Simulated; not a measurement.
Start of a relaxation of (GaN)7/(TaN)7 rock salt (110) superlattice on TaN (GaN and TaN held in this type, which need not be the stable form) (the substrate's cell is 0.1 % off cubic on its mesh, so the two in-plane strains differ):

```xyz
28
Lattice="3.1251 0.0000 0.0000 0.0000 4.4130 0.0000 0.0000 0.0000 21.2444" Properties=species:S:1:pos:R:3 pbc="T T T"
Ga     0.0000     0.0000     0.0000
N      0.0000     2.2065     0.0000
Ga     1.5625     2.2065     1.4724
N      1.5625     0.0000     1.4724
Ga     0.0000     0.0000     2.9448
N      0.0000     2.2065     2.9448
Ga     1.5625     2.2065     4.4172
N      1.5625     0.0000     4.4172
Ga     0.0000     0.0000     5.8895
N      0.0000     2.2065     5.8895
Ga     1.5625     2.2065     7.3619
N      1.5625     0.0000     7.3619
Ga     0.0000     0.0000     8.8343
N      0.0000     2.2065     8.8343
Ta     1.5625     2.2065    10.3518
N      1.5625     0.0000    10.3518
Ta     0.0000     0.0000    11.9143
N      0.0000     2.2065    11.9143
Ta     1.5625     2.2065    13.4768
N      1.5625     0.0000    13.4768
Ta     0.0000     0.0000    15.0394
N      0.0000     2.2065    15.0394
Ta     1.5625     2.2065    16.6019
N      1.5625     0.0000    16.6019
Ta     0.0000     0.0000    18.1644
N      0.0000     2.2065    18.1644
Ta     1.5625     2.2065    19.7270
N      1.5625     0.0000    19.7270
```

Calculation: PBE (plane waves to 420 eV, PAW). Spin–orbit coupling is left out; the runs are not spin-polarised. Its k-point mesh 12×8×2, Fermi–Dirac width 0.05 eV.

Held fixed: cell quantities a, b, angles; free forces relaxed under 0.02 eV/Å.

Q: What does it relax into, and how much energy is released?

A: The energy falls by 1.044 eV, and the end has space group Pmmm, which the start had and the run cannot lower.

```xyz
28
Lattice="3.1251 0.0000 0.0000 0.0000 4.4130 0.0000 0.0000 0.0000 21.6845" Properties=species:S:1:pos:R:3 pbc="T T T"
Ga     0.0000     0.0000     0.0874
N      0.0000     2.2065    -0.1143
Ga     1.5625     2.2065     1.5092
N      1.5625     0.0000     1.4734
Ga     0.0000     0.0000     3.0338
N      0.0000     2.2065     2.9630
Ga     1.5625     2.2065     4.5087
N      1.5625     0.0000     4.5087
Ga     0.0000     0.0000     5.9835
N      0.0000     2.2065     6.0543
Ga     1.5625     2.2065     7.5081
N      1.5625     0.0000     7.5439
Ga     0.0000     0.0000     8.9299
N      0.0000     2.2065     9.1317
Ta     1.5625     2.2065    10.7574
N      1.5625     0.0000    10.4985
Ta     0.0000     0.0000    12.1163
N      0.0000     2.2065    12.3276
Ta     1.5625     2.2065    13.8516
N      1.5625     0.0000    13.7284
Ta     0.0000     0.0000    15.3509
N      0.0000     2.2065    15.3509
Ta     1.5625     2.2065    16.8503
N      1.5625     0.0000    16.9735
Ta     0.0000     0.0000    18.5855
N      0.0000     2.2065    18.3743
Ta     1.5625     2.2065    19.9444
N      1.5625     0.0000    20.2034
```
